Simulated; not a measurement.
## Hypothetical I4_132 C, response to strain

Start from C (space group I4_132, No. 214; a = 4.105 Å; a hypothetical phase, not in the database extracts checked; relaxed with 0.1 eV smearing). Axes: x, y, z lie along the cube axes.

Strains are applied to the cell and any free atomic positions relax.

Level of theory: PBEsol, PAW, cutoff 420 eV, without spin-orbit coupling.

Candidates:
(a) uniaxial strain ε_yy = −0.82 %
(b) isotropic strain +0.94 %
(c) isotropic strain +1.01 %
(d) isotropic strain +1.48 %
(e) isotropic strain +1.66 %

Notes on the quantities. energy relative to the base: free energy F.

Q: Order them by energy relative to the base, lowest first.

A: (a) uniaxial strain ε_yy = −0.82 % (+0.3 meV/atom), (b) isotropic strain +0.94 % (+5.5 meV/atom), (c) isotropic strain +1.01 % (+6.3 meV/atom), (d) isotropic strain +1.48 % (+13 meV/atom), (e) isotropic strain +1.66 % (+17 meV/atom)

Stability against distortions was not tested.
